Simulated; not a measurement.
**Effect of uniaxial stress, 3 GPa tension along x on BaTiO3**

Base system: BaTiO3 (space group Amm2, No. 38; a = 3.9709 Å, b = 5.7840 Å, c = 5.8357 Å). Axes: x, y, z lie along a, b, c of the conventional cell.

One thing is altered: uniaxial stress, 3 GPa tension along x, with the cell and atoms free to relax against it.

Method: PBE, no spin-orbit coupling, earlier PAW set. k-mesh 8×8×8 (Γ-centred); smearing 0.05 eV (Fermi–Dirac).

The volume per atom goes up by 0.02 Å³ (13.40 Å³ → 13.42 Å³) and the space group remains Amm2 (No. 38). The shortest interatomic distance rises by 0.0035 Å, from 1.845 Å to 1.849 Å and the energy grows by 2.2 meV/atom. The band gap decreases by 0.096 eV, from 2.40 eV to 2.31 eV and the gap character is still indirect, T → Γ. The smallest direct gap drops by 0.17 eV, from 2.92 eV to 2.75 eV and the width of the top valence band drops by 0.10 eV (1.22 eV → 1.12 eV). The electron mass goes from 0.58 mₑ along a, 1.5 mₑ along b, 0.97 mₑ along c (at Γ) to 0.59 mₑ along x, 1.5 mₑ along y, 0.91 mₑ along z (at Γ) and the strain response (xx, yy, zz) comes out as (+1.79, −0.74, −0.88) %. The secant Young's modulus along x is 170 GPa and the mean lateral Poisson ratio comes out as 0.45.

Masses are band curvatures over ±0.01 Å⁻¹ around the edge. Beyond what the load breaks, stability against distortions was not tested. The final runs are not spin-polarised. This is not the structure that BaTiO3 has at room temperature and ambient pressure.
